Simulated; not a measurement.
Start from an 18-atom supercell of TaSi2 (space group P6_222, No. 180; a = 4.759 Å, c = 6.561 Å) at its relaxed geometry.

Calculations: plane-wave PAW DFT at the PBEsol level (unnamed code 420 eV), no spin-orbit coupling.

One neutral defect a cell, atoms relaxed at fixed cell.

One change was made to it. Results:

```tsv
quantity	base	after
pressure	0.0 GPa	14.6 GPa
largest displacement of a host atom from its site in the perfect cell	–	0.66 Å
```

### Question
Which change produced these results?
A) W on a Ta site
B) Si vacancy
C) Si interstitial (started 1.71 Å from the nearest host atom)
D) Ta vacancy
E) Ta on a Si site (antisite)

### Answer
C, Si interstitial (started 1.71 Å from the nearest host atom). For comparison, the pressure in the other runs: W on a Ta site gives -2.3 GPa; Si vacancy gives -1.5 GPa; Ta on a Si site (antisite) gives 6.3 GPa; Ta vacancy gives -3.2 GPa.

In so small a cell the defect repeats every few ångströms: this is an ordered compound, not a dilute defect. The Si vacancy started from the unshaken host sites, in a cell left without symmetry (P1); the others started slightly shaken. All final runs are without spin polarisation. An odd electron count without spin: Ta5WSi12, Ta7Si11 and Ta5Si12.
